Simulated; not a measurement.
The reference is GaN in the wurtzite structure (space group P6_3mc, No. 186; a = 3.219 Å, c = 5.244 Å). Axes: x lies along a and z along c of the hexagonal cell.

Method: plane-wave PAW DFT at the PBE level (unnamed code 420 eV), without spin-orbit coupling, earlier PAW set.

Strains are applied to the cell and any free atomic positions relax; under biaxial strain the out-of-plane vector relaxes too.

One change was made to it. Results:

| quantity | base | after |
|---|---|---|
| valence-band top at Γ (three highest levels, from the VBM) | 0.00, 0.00, -0.04 eV | 0.00, 0.00, -0.26 eV |
| band gap | 1.71 eV | 1.79 eV |
| pressure (mean of the normal stresses, compression positive) | 0.0 kbar | 65.4 kbar |

**Question.** Which of these changes matches the shifts?
A) uniaxial strain ε_xx = −4.99 %
B) biaxial strain −2.25 %, plane normal [001], relaxed out of plane
C) tensor shear ε_yz = −2.06 %
D) uniaxial strain ε_yy = +0.16 %
E) isotropic strain +2.28 %

**Answer.** B, biaxial strain −2.25 %, plane normal [001], relaxed out of plane. For comparison, the band gap in the other runs: uniaxial strain ε_yy = +0.16 % gives 1.70 eV; tensor shear ε_yz = −2.06 % gives 1.60 eV; isotropic strain +2.28 % gives 1.26 eV; uniaxial strain ε_xx = −4.99 % gives 1.74 eV.

Gaps are read on the SCF mesh and a high-symmetry path. Stability against distortions was not tested.
